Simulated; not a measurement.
The parent structure is Ta2N in the anti-CdI2 type structure (space group P-3m1, No. 164; a = 3.0749 Å, c = 4.8509 Å).

Method: PBE-D3(BJ), scalar-relativistic without spin-orbit coupling.

For the base:

| Item | Result |
|---|---|
| Volume per atom | 13.24 Å³ |

Modification: the layers are restacked (two layers a cell, second shifted by a/√3 one way, start P-3m1; a/√3 is a third of the long diagonal of a hexagonal layer's cell, and shifts in brackets are in units of the in-plane vectors) and relaxed.

Starting cell:

```xyz
6
Lattice="-1.5375 -2.6630 0.0000 -1.5375 2.6630 0.0000 0.0000 0.0000 -9.7018" Properties=species:S:1:pos:R:3 pbc="T T T"
Ta    -1.5375    -0.8877     0.0000
N      0.0000     0.0000    -8.4592
Ta    -1.5375     0.8877    -7.2167
Ta    -1.5375     2.6630    -4.8509
N     -1.5375     0.8877    -3.6083
Ta    -1.5375    -0.8877    -2.3657
```

Q: Predict the new energy relative to the base.

A: The energy increases by 0.33 eV/atom (to 0.01 eV only: unlike meshes or grids).

Q: Predict the new volume per atom.

A: The volume per atom grows by 0.30 Å³ to 13.54 Å³.

Stability against distortions was not tested. All final runs are without spin polarisation. An odd electron count without spin: Ta2N.
